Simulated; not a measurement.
The gap is the functional's own, uncorrected, and κ follows it; spin-orbit coupling is left out. Mid-gap values are interpolated between the computed energies.

A. Na2O (Fm-3m, anti-fluorite, 3 atoms a cell, 13.8 Å³ an atom), along the normal of (001)
B. GeO$_{2}$ (P4_2/mnm, rutile, 6 atoms a cell, 9.3 Å³ an atom), along the normal of (001)
C. MgAl2O4 (Fd-3m, spinel, 14 atoms a cell, 9.4 Å³ an atom), along the normal of (110)

### Question
Rank these by mid-gap decay constant of the slowest evanescent state (lowest first), as r2SCAN run with an electronic-structure code gives it.

### Answer
B (0.23 1/Å), A (0.27 1/Å), C (0.39 1/Å)
